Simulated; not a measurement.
**Evanescent states of TePb (Fm-3m, rock salt, 8 atoms in a 4.57 × 12.94 × 4.57 Å cell, 33.9 Å³ an atom) along a face diagonal of the rock-salt cube (period 4.57 Å)**

All values below come from r2SCAN (plane waves, PAW).

The gap is the functional's own. No spin-orbit coupling.

Energies count from the valence-band top; κ is the least over a 8×4 mesh across the current.

| E (eV) | κ (1/Å) | where |
|---|---|---|
| 0.04 | 0.026 | off Γ |
| 0.10 | 0.043 | off Γ |
| 0.17 | 0.054 | off Γ |
| 0.24 | 0.061 | off Γ |
| 0.32 | … | off Γ |
| 0.39 | … | off Γ |
| 0.46 | … | off Γ |
| 0.53 | … | off Γ |
| 0.59 | … | off Γ |
| 0.67 | … | off Γ |
| 0.73 | … | off Γ |
| 0.81 | … | off Γ |
| 0.88 | 0.061 | off Γ |
| 0.94 | 0.046 | off Γ |
| 1.01 | 0.017 | off Γ |

### Question
Some entries are withheld; supply them.

### Answer

- 0.32, κ (1/Å): 0.066
- 0.39, κ (1/Å): 0.070
- 0.46, κ (1/Å): 0.073
- 0.53, κ (1/Å): 0.075
- 0.59, κ (1/Å): 0.076
- 0.67, κ (1/Å): 0.076
- 0.73, κ (1/Å): 0.076
- 0.81, κ (1/Å): 0.072
